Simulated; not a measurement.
Start from InSb in the zinc blende structure (space group F-43m, No. 216).

```yaml
crystal:
  lattice:
    - [0.00000, 3.22485, 3.22485]
    - [3.22485, 0.00000, 3.22485]
    - [3.22485, 3.22485, 0.00000]
  atoms:
    - { symbol: In, position: [0.00000, 0.00000, 0.00000] }
    - { symbol: Sb, position: [0.25000, 0.25000, 0.25000] }
```

Cartesian axes are those of the cell as printed.

The values are results of LDA, PAW, 420 eV (no spin-orbit coupling), not measurements. At this level unstrained InSb has no gap, unlike the real semiconductor: the s-like level at Γ, which should be the conduction-band minimum, lies below the p-like valence triplet. The lowest empty level at Γ under shear is therefore a split-off member of that triplet, not the usual s-like valley. Its 0.01 eV above the highest filled level found depends on how finely the path is sampled near Γ, and doesn't show that shear opens a gap.

Strains are applied to the cell and any free atomic positions relax.

One change was made to it. Results:

```json
[
 {"quantity": "valley order (the lowest conduction-band minima on the path, energy above the VBM, named in the base's zone)", "base": "–", "after": "Γ 0.01 eV; L along [1-1-1] 0.21 eV; L along [111] 0.45 eV; a point along [001], about 0.9 Å⁻¹ from Γ 0.95 eV"},
 {"quantity": "shortest interatomic distance", "base": "2.793 Å", "after": "2.785 Å"},
 {"quantity": "pressure (mean of the normal stresses, compression positive)", "base": "0.0 GPa", "after": "0.0 GPa"},
 {"quantity": "energy relative to the base (free energy F)", "base": "0 meV/atom", "after": "+2.5 meV/atom"}
]
```

Question: Which change produced these results?
A. tensor shear ε_xy = +0.57 %
B. tensor shear ε_xy = +0.86 %
C. tensor shear ε_xy = +1.43 %
D. tensor shear ε_xy = +0.29 %
E. tensor shear ε_xy = +2.00 %

Answer: C, tensor shear ε_xy = +1.43 %. For comparison, the valley order in the other runs: tensor shear ε_xy = +0.57 % gives Γ 0.01 eV; L along [1-11] 0.35 eV; L along [11-1] 0.44 eV; a point along [001], about 0.8 Å⁻¹ from Γ 1.08 eV; tensor shear ε_xy = +0.86 % gives Γ 0.01 eV; L along [1-11] 0.30 eV; L along [11-1] 0.45 eV; a point along [001], about 0.8 Å⁻¹ from Γ 1.04 eV; tensor shear ε_xy = +0.29 % gives Γ 0.01 eV; L along [1-11] 0.39 eV; L along [11-1] 0.44 eV; a point along [001], about 0.8 Å⁻¹ from Γ 1.11 eV; tensor shear ε_xy = +2.00 % gives Γ 0.01 eV; L along [1-1-1] 0.12 eV; L along [111] 0.45 eV; X along [001] 0.83 eV.

Spin-orbit coupling, missing from the scalar runs, can matter with Sb. Whether these cells are dynamically stable was not tested. All final runs are without spin polarisation.
